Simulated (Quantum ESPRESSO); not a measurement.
Quantum ESPRESSO is run on Ag3P2O8 (R3, 13 atoms in the cell), and the run fails. The aim is a self-consistent single point with DFT, LDA (PZ), plane waves, PSlibrary ultrasoft (LDA) pseudopotentials.

This input was run:

```fortran
&control
   calculation = 'scf'
   prefix = 'ag3(po4)2'
   outdir = './tmp/'
   pseudo_dir = './'
   tprnfor = .true.
   tstress = .true.
/
&system
   ibrav = 0
   nat = 13
   ntyp = 3
   ecutwfc = 55.0
   ecutrho = 385
   occupations = 'smearing'
   smearing = 'cold'
   degauss = 0.0036749
/
&electrons
   conv_thr = 1.0d-10
/
ATOMIC_SPECIES
Ag   107.8682  Ag.pz-n-rrkjus_psl.1.0.0.UPF
P     30.9738  P.pz-n-rrkjus_psl.1.0.0.UPF
O     15.9990  O.pz-n-rrkjus_psl.1.0.0.UPF
CELL_PARAMETERS angstrom
   3.8333551087     2.2131886039     3.7040270000
  -3.8333551087     2.2131886039     3.7040270000
   0.0000000000    -4.4263772078     3.7040270000
ATOMIC_POSITIONS crystal
Ag    0.5285400000    0.2472500000    0.9829000000
Ag    0.9829000000    0.5285400000    0.2472500000
Ag    0.2472500000    0.9829000000    0.5285400000
P     0.0225700000    0.0225700000    0.0225700000
P     0.4782500000    0.4782500000    0.4782500000
O     0.8885700000    0.8885700000    0.8885700000
O     0.2459300000    0.1011300000    0.8689900000
O     0.8689900000    0.2459300000    0.1011300000
O     0.1011300000    0.8689900000    0.2459300000
O     0.6456500000    0.2993200000    0.6093900000
O     0.6093900000    0.6456500000    0.2993200000
O     0.2993200000    0.6093900000    0.6456500000
O     0,3314700000    0,3314700000    0,3314700000
K_POINTS automatic
6 6 6  0 0 0
```

Output (repeated stretches shortened):

```
     This program is part of the open-source Quantum ESPRESSO suite
     for quantum simulation of materials; please cite

[eval_infix.c] A parsing error occurred
helper string:
0,3314700000
error code:
Error: invalid token: ,

 %%%%%%%%%%%%%%%%%%%%%%%%%%%%%%%%%%%%%%%%%%%%%%%%%%%%%%%%%%%%%%%%%%%%%%%%%%%%%%
     Error in routine card_atomic_positions (1):
     Error while parsing atomic position card.
 %%%%%%%%%%%%%%%%%%%%%%%%%%%%%%%%%%%%%%%%%%%%%%%%%%%%%%%%%%%%%%%%%%%%%%%%%%%%%%

     stopping ...
```

**Question.** From the messages shown, name the fault and mend the input.

**Answer.** The fault is decimal commas. The program does not read a comma as a decimal mark. To fix it, use decimal points. The program stopped before any SCF iteration.

An input that runs soundly differs in these lines (not the only fix; some lines may just follow from the change or write a value another way):
```diff
-   ecutwfc = 55.0
+   ecutwfc = 55
-O     0,3314700000    0,3314700000    0,3314700000
+O     0.3314700000    0.3314700000    0.3314700000
```

With that input, the run converged in 23 iterations: free energy E − TS -7346.7252 eV; Fermi level (on the code's own zero) 4.07 eV; pressure -2.74 GPa; largest force (vector length) 0.583 eV/Å (DFT, LDA (PZ), plane waves, PSlibrary ultrasoft (LDA) pseudopotentials).

On the sound input: the run is without spin polarisation, though the cell holds an odd number of electrons (91), so a magnetic state, which was not tried, may lie lower; the starting cell comes from a database of computed structures (which also holds hypothetical and non-ambient phases and stackings), without a prior relaxation at this level.
